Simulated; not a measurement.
## The 1x1 (111) surface of rock-salt TiN (cut with top plane Ti)

All values below come from PBE (plane waves to 420 eV, PAW).

Slab: 14 atoms, 7.2 Å thick at the start (thin: gaps and levels are the slab's own); k 5x10x1, smearing 0.1 eV, dipole-corrected; 6 atoms held, the rest relaxed; start symmetry kept, larger cells not searched; no spin, no spin-orbit, no U.

work function of the top face: 4.64 eV
energy released by relaxation: 0.000 eV
cost: roughly 50 core-seconds
